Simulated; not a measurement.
Start from Cu in the fcc (Cu type) structure (space group Fm-3m, No. 225; relaxed with 0.1 eV smearing).

```xyz
1
Lattice="0.0000 1.7817 1.7817 1.7817 0.0000 1.7817 1.7817 1.7817 0.0000" Properties=species:S:1:pos:R:3 pbc="T T T"
Cu     0.0000     0.0000     0.0000
```

Cartesian axes are those of the cell as printed.

Level of theory: PBEsol, PAW, 420 eV (scalar-relativistic without spin-orbit coupling), earlier PAW set.

For the base:

The shortest interatomic distance is 2.520 Å.

Now apply this change: tensor shear ε_xy = +2.89 % (engineering shear γ = 0.0578), atoms relaxed at fixed cell.

Question: How does this affect the stress?

Answer: The stress (xx, yy, zz, yz, xz, xy; compression positive) is (1.0, 1.0, -0.1, 0.0, 0.0, -5.5) GPa.

Question: Estimate the effect on the shortest interatomic distance.

Answer: The shortest interatomic distance falls by 0.073 Å (2.520 Å → 2.447 Å).

Only the changed cell carries an imposed strain; the base is relaxed and free of stress. No phonon test of stability was made. All final runs are without spin polarisation.
